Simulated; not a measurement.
Response to strain in HfC

Take HfC in the rock salt structure (space group Fm-3m, No. 225; a = 4.651 Å; relaxed with 0.1 eV smearing) as the base. Axes: x, y, z lie along the cube axes.

Strains are applied to the cell and any free atomic positions relax; under biaxial strain the out-of-plane vector relaxes too.

All numbers come from PBE/PAW, spin-orbit coupling left out.

Candidates:
(a) biaxial strain −1.67 %, plane normal [111], relaxed out of plane
(b) biaxial strain +2.50 %, plane normal [111], relaxed out of plane
(c) biaxial strain +1.25 %, plane normal [111], relaxed out of plane
(d) biaxial strain +1.67 %, plane normal [111], relaxed out of plane

Notes on the quantities. energy relative to the base: free energy F.

Problem. Order them by energy relative to the base, lowest first.

Solution. (c) biaxial strain +1.25 %, plane normal [111], relaxed out of plane (+6.2 meV/atom), (d) biaxial strain +1.67 %, plane normal [111], relaxed out of plane (+11 meV/atom), (a) biaxial strain −1.67 %, plane normal [111], relaxed out of plane (+12 meV/atom), (b) biaxial strain +2.50 %, plane normal [111], relaxed out of plane (+24 meV/atom)

Stability against distortions was not tested. The final runs are not spin-polarised.
